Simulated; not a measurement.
```xyz
5
Lattice="3.1060 0.0000 0.0000 0.0000 2.7486 4.4023 0.0000 -2.7486 4.4023" Properties=species:S:1:pos:R:3 pbc="T T T"
Zn     0.0000     0.0000     1.6843
Ti     1.5530     0.0000     4.7506
O      1.5530     1.4550     5.7695
O      0.0000     0.0000     3.7332
O      1.5530    -1.4550     5.7695
```

Relaxed-ion tensors in this frame from DFT at the PBEsol level. Proper piezoelectric stress tensor e (C/m²):

```
 0.00   0.00   0.00   0.00  -0.09   0.00
 0.00   0.00   0.00  -0.13   0.00   0.00
 0.15   0.01   0.46   0.00   0.00   0.00
```

Stiffness C (GPa):

```
 230  80.9  72.9   0.0   0.0   0.0
80.9   181  60.0   0.0   0.0   0.0
72.9  60.0   100   0.0   0.0   0.0
 0.0   0.0   0.0  14.9   0.0   0.0
 0.0   0.0   0.0   0.0  27.1   0.0
 0.0   0.0   0.0   0.0   0.0  14.8
```

The cell was generated from a structure type, relaxed within its symmetry, and need not be the phase found at ambient conditions. In the relaxed cell Ti is bonded more closely to the anions than Zn.

Problem. Obtain the piezoelectric strain tensor d.

Solution. d = e S with S = C⁻¹, in pC/N:

```
 0.0   0.0   0.0   0.0  -3.3   0.0
 0.0   0.0   0.0  -8.7   0.0   0.0
-0.7  -1.7   6.1   0.0   0.0   0.0
```
Away from Γ the polar cell without biaxial strain shows no imaginary mode on a 2×2×2 mesh.
